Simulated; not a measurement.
Related cells compared by their work function (top / bottom face where they differ).

Cell A: a slab of composition Al14, 14 atoms, rectangular cell of 5.65 × 4.00 Å (22.6 Å²), symmetry Pmmm within 0.02 Å, 8.3 Å thick under 17 Å of vacuum, in-plane vectors held at the given values, so it may be strained; planes from bottom to top: Al2 × 7; a model cell; spin state with PBE: run without spin, k-point mesh 4×6×1.
```xyz
14
Lattice="5.6530 0.0000 0.0000 0.0000 3.9973 0.0000 0.0000 0.0000 24.8195" Properties=species:S:1:pos:R:3 pbc="T T T"
Al     0.0000     0.0000     8.2752
Al     2.8265     0.0000     8.2752
Al     1.4132     1.9986     9.5404
Al     4.2397     1.9986     9.5404
Al     0.0000     0.0000    10.9948
Al     2.8265     0.0000    10.9948
Al     1.4132     1.9986    12.4097
Al     4.2397     1.9986    12.4097
Al     0.0000     0.0000    13.8247
Al     2.8265     0.0000    13.8247
Al     1.4132     1.9986    15.2791
Al     4.2397     1.9986    15.2791
Al     0.0000     0.0000    16.5443
Al     2.8265     0.0000    16.5443
```

Cell B: a slab of composition Au14, 14 atoms, rectangular cell of 5.41 × 3.82 Å (20.7 Å²), symmetry Pmmm within 0.02 Å, 10.3 Å thick under 15 Å of vacuum, in-plane vectors held at the given values, so it may be strained; planes from bottom to top: Au2 × 7; a model cell; spin state with PBE: run without spin, k-point mesh 4×6×1.
```
Au
1.0
    5.40900     0.00000     0.00000
    0.00000     3.82474     0.00000
    0.00000     0.00000    25.83431
Au
14
Cartesian
  0.00000   0.00000   7.74340
  2.70450   0.00000   7.74340
  1.35225   1.91237   9.38869
  4.05675   1.91237   9.38869
  0.00000   0.00000  11.17909
  2.70450   0.00000  11.17909
  1.35225   1.91237  12.91716
  4.05675   1.91237  12.91716
  0.00000   0.00000  14.65522
  2.70450   0.00000  14.65522
  1.35225   1.91237  16.44562
  4.05675   1.91237  16.44562
  0.00000   0.00000  18.09091
  2.70450   0.00000  18.09091
```

Computed with an electronic-structure code (plane waves, PAW), its PAW set soft_1, cutoff 500 eV. The structures are at rest with PBE, within the held lattices; other levels are single points on them. Neutral cells; Fermi-Dirac smearing of at most 0.05 eV in the solids, energies taken to zero width. The lattices are those relaxed with PBE or held as stated, so at other levels the solids can be strained. Larger cells are relaxed on a coarser mesh till forces fall under 0.03 eV/Å, which some starts already meet. Cells are local rest points, mostly with their start's symmetry. The runs are scalar-relativistic, without spin-orbit coupling. No correction for cell size. A dispersion term ran beside these levels; it doesn't touch the electrons. Vacuum level less Fermi level; the slabs are metallic.

**Question.** Give the work function (top / bottom face where they differ) (eV) at the level r2SCAN, cell by cell.

**Answer.** 
```json
[
 {"cell": "A", "r2SCAN": "4.03"},
 {"cell": "B", "r2SCAN": "5.13"}
]
```

With r2SCAN the top face's value of B exceeds that of A by 1.1 eV.

The program is a first-principles code.
